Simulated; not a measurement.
# Step by step: energy of the reaction between neutral defects in SiC (4H, P6₃mc)

We look at the energy of the reaction between neutral defects in SiC (4H, P6₃mc). Reaction: 128 SiC (4H) → cell A + cell B. A negative value means that the right-hand side lies lower.

A: a supercell of 128 sites of SiC (4H, P6₃mc) with C off the lattice sites (1 C at 1.34 Å and 1 Si at 1.76 Å); spin state with PBE: run without spin.

B: a supercell of 128 sites of SiC (4H, P6₃mc) with one empty C site amid 4 Si; spin state with PBE: run without spin.

Method: PAW, neutral cells at 0 K with nuclei at rest, on structures from PBE. The program runs with its default PAW set. Other levels take these structures. The lattices are those relaxed with PBE, so at other levels the solids can be strained, which adds to the spread. Larger cells are relaxed from a start prepared with the learned potential CHGNet till forces fall under 0.03 eV/Å, which some starts already meet. A dispersion term (D3(BJ), or D4 for r2SCAN) was computed beside these levels and is taken off wherever the name lacks it. The PAW files were made for PBE and serve at the other functionals too. Space groups of crystals are read within 0.01 Å. Cell A has symmetry Cm within 0.02 Å and got no random move, so less symmetric positions, which may lie lower, weren't tried. Cell B has symmetry Cm within 0.02 Å and got no random move, so less symmetric positions, which may lie lower, weren't tried.

Total energies of the cells in eV, at zero smearing width. They compare only within one column; the weights balance every element.

```csv
cell,atoms,weight,PBE,LDA
A: SiC:C_i,129,+1,-57022.10921,-54776.14192
B: SiC:V_C,127,+1,-56523.06015,-54292.37027
SiC (4H),128,−2,-56778.29999,-54539.86311
```

PBE: (-57022.10921) + (-56523.06015) − 2 × (-56778.29999) = 11.431 eV.

LDA: (-54776.14192) + (-54292.37027) − 2 × (-54539.86311) = 11.214 eV.

What follows from the PBE value: Per mole of the reaction as written, 11.431 eV × 96.485 = 1102.9 kJ.
